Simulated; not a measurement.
Starting geometry of a relaxation of a model of amorphous alumina (Al32O48), as a machine-learned potential (CHGNet) left it. It is a model cell: composition and starting density were chosen by hand, and all elements were melted together.

```
Al2O3
1.0
    9.90220     0.00000     0.00000
    0.00000     9.90220     0.00000
    0.00000     0.00000     9.90220
Al O
32 48
Direct
  0.92360   0.73926   0.71941
  0.19669   0.74624   0.76661
  0.00052   0.16033   0.77798
  0.49793   0.32380   0.48527
  0.79826   0.21425   0.52657
  0.83738   0.88800   0.01875
  0.04656   0.40611   0.22406
  0.72643   0.32792   0.23460
  0.11728   0.35694   0.95152
  0.53744   0.57088   0.38462
  0.35458   0.22311   0.91447
  0.32791   0.92636   0.00029
  0.35010   0.02762   0.41627
  0.05088   0.08869   0.06740
  0.54902   0.84280   0.19764
  0.87399   0.45281   0.71981
  0.93048   0.52221   0.45442
  0.14612   0.95641   0.55830
  0.75436   0.96452   0.72458
  0.04738   0.66906   0.05759
  0.76893   0.04791   0.24455
  0.61786   0.67680   0.71164
  0.22489   0.51257   0.51954
  0.59428   0.24577   0.74197
  0.43352   0.95796   0.72589
  0.77388   0.60091   0.19475
  0.36527   0.48155   0.75524
  0.60124   0.10541   0.99702
  0.27569   0.21531   0.62582
  0.73682   0.78170   0.44860
  0.23758   0.85841   0.23177
  0.62709   0.44586   0.92377
  0.86187   0.11002   0.65970
  0.08086   0.83219   0.65923
  0.17697   0.96559   0.38087
  0.81640   0.84420   0.59306
  0.42241   0.07671   0.00463
  0.42004   0.92786   0.29738
  0.65884   0.93113   0.06818
  0.22738   0.38154   0.63917
  0.33639   0.94725   0.57638
  0.78260   0.61505   0.75528
  0.39578   0.80028   0.10028
  0.60512   0.66734   0.52391
  0.09859   0.47582   0.38801
  0.39613   0.14232   0.74519
  0.98931   0.58391   0.61946
  0.29304   0.40283   0.90363
  0.62303   0.20392   0.56164
  0.85795   0.38153   0.54831
  0.72750   0.36525   0.79474
  0.31311   0.87122   0.83167
  0.87206   0.44002   0.26349
  0.07066   0.69968   0.88128
  0.68668   0.90992   0.33083
  0.28377   0.62405   0.66785
  0.91292   0.98837   0.15652
  0.69446   0.46419   0.08984
  0.94407   0.07404   0.92347
  0.80801   0.18746   0.35164
  0.86762   0.71156   0.08427
  0.18532   0.97195   0.09672
  0.36106   0.19990   0.46136
  0.58082   0.85625   0.72233
  0.83911   0.65694   0.37045
  0.17426   0.18189   0.91471
  0.38410   0.49518   0.43241
  0.07260   0.49138   0.06709
  0.64676   0.08298   0.82090
  0.52111   0.57094   0.82972
  0.53103   0.28724   0.92849
  0.07168   0.25181   0.14339
  0.12539   0.11727   0.63923
  0.47971   0.37435   0.66104
  0.99374   0.34574   0.81471
  0.60074   0.66953   0.24675
  0.68021   0.17819   0.14148
  0.84040   0.85766   0.84251
  0.13694   0.72046   0.19941
  0.60532   0.39962   0.35609
```

Computed with PBE, scalar-relativistic without spin-orbit coupling (plane waves to 420 eV, PAW). Sampling: the zone centre alone; Fermi-Dirac width 0.02 eV; no spin polarisation. The cell may change its volume, not its shape.

Bonds are counted up to Al-Al 2.66 Å, Al-O 2.28 Å, O-O 1.58 Å. Two cations that share two anions don't count as bonded, nor two that share one unless they lie closer than Al-Al 2.59 Å.

Task: What does the relaxation do?

Result: The energy falls by 7 meV/atom in 12 steps, and the largest force component goes from 0.33 to 0.004 eV/Å. The run converged. The volume changes by -1.5 %, to 956.1 Å³ (the energy change holds a step of up to some meV/atom where a fresh plane-wave basis is taken at the new cell). Stress components of up to 0.9 GPa stay. Mean coordination at one set of cut-offs (metal atoms count anions alone where O, N, F or Cl are present): Al 4.56 to 4.50, O 3.04 to 3.00.

Task: Which 12 atoms move most, and how (Å, apart from the cell's own change and a common shift)?

Result: 
| atom | dx | dy | dz |
|---|---|---|---|
| O72 | 0.01 | -0.32 | 0.64 |
| O43 | 0.40 | -0.09 | -0.34 |
| O66 | 0.00 | 0.23 | 0.42 |
| O54 | 0.35 | -0.25 | 0.17 |
| Al31 | -0.29 | 0.07 | 0.15 |
| Al9 | 0.06 | 0.23 | -0.22 |
| O38 | -0.23 | -0.16 | -0.09 |
| Al1 | -0.11 | 0.03 | -0.21 |
| Al7 | 0.03 | -0.19 | 0.11 |
| Al20 | 0.14 | -0.13 | 0.11 |
| O79 | 0.11 | -0.12 | 0.14 |
| O68 | 0.01 | -0.19 | 0.09 |
